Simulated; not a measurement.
Take MoSe2 in the 2H-MoS2 type structure (space group P6_3/mmc, No. 194; layered, stacked along the Cartesian z axis) as the base.

```
MoSe2
1.0
    3.30541     0.00000     0.00000
   -1.65270     2.86257     0.00000
    0.00000     0.00000    13.09573
Mo Se
2 4
Direct
  0.33333   0.66667   0.25000
  0.66667   0.33333   0.75000
  0.33333   0.66667   0.62344
  0.66667   0.33333   0.12344
  0.66667   0.33333   0.37656
  0.33333   0.66667   0.87656
```

The other end (x = 1) is MoS$_{2}$ (space group P6_3/mmc, No. 194; layered, stacked along the Cartesian z axis): 18.07 Å³/atom, gap 1.01 eV.

Level of theory: r2SCAN+rVV10, spin-orbit coupling left out.

For the base:

| Quantity | Result |
|---|---|
| Volume per atom | 20.65 Å³ |
| Band gap | 0.98 eV |

Now apply this change: a fraction x = 0.5 of the Se sites is given to S, ordered in a cell of 12 atoms (starting symmetry Pm) and fully relaxed.

Starting cell:

```xyz
12
Lattice="-1.6175 2.8017 0.0000 -4.8526 -2.8017 0.0000 0.0000 0.0000 12.8172" Properties=species:S:1:pos:R:3 pbc="T T T"
Mo    -4.8526    -0.9339     3.2043
Mo    -1.6175    -0.9339     3.2043
Mo    -3.2351    -1.8678     9.6129
Mo    -1.6175     0.9339     9.6129
S     -4.8526    -0.9339     7.9908
S     -1.6175    -0.9339     7.9908
Se    -3.2351    -1.8678     1.5822
S     -1.6175     0.9339     1.5822
Se    -3.2351    -1.8678     4.8264
Se    -1.6175     0.9339     4.8264
Se    -4.8526    -0.9339    11.2350
S     -1.6175    -0.9339    11.2350
```

Q: What happens to the volume per atom, gap character, mean first-shell distances and band gap?

A: The volume per atom drops by 1.276 Å³, from 20.65 Å³ to 19.38 Å³; the gap character (in this cell's own zone, which can be folded) is indirect, Γ → Γ–Z (62 % along; Z here lies in the plane of the layers, along the monoclinic unique axis, not along the stacking direction); the mean first-shell distances is Se–Mo 2.522 Å (end compound 2.528 Å), S–Mo 2.410 Å (end compound 2.403 Å); the band gap shrinks by 0.107 eV (0.98 eV → 0.88 eV).

These are small ordered cells, not random alloys; other orderings at the same x differ. Whether these cells are dynamically stable was not tested. Labels are those of the standard path for the cell's own space group.
